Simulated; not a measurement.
Structures of equal composition on the (111) surface of silicon (Si plane on top): (√3x√3)R30° Ag adatom at H3; (√3x√3)R30° Ag adatom at T4. The slabs share one bottom face, and each structure is named by its start. These are constructed structures in small cells; real faces may alloy, dewet or reconstruct in larger ones, and not all known structures of the face are among them. Slabs of about 13 Å, Fermi-Dirac smearing of 0.025 eV. Bottom of the slabs: H caps. Relaxed from the named starts with such symmetry as they have, on meshes of like density; energies extrapolated to zero smearing; spin only where a row says so; no spin-orbit coupling, no U. Brackets mark spin-polarised runs, whose order is one that fits the cell. Where a second, spin-polarised start was run, the lower counts.

Level of theory: r2SCAN, at the PBE geometry (plane waves to 500 eV, PAW).

### Question
Rank these by energy per 1x1 cell (lowest first), as r2SCAN, at the PBE geometry gives it.

### Answer
(√3x√3)R30° Ag adatom at H3 (0.000 eV, no gap on the mesh), (√3x√3)R30° Ag adatom at T4 (0.013 eV, no gap on the mesh)
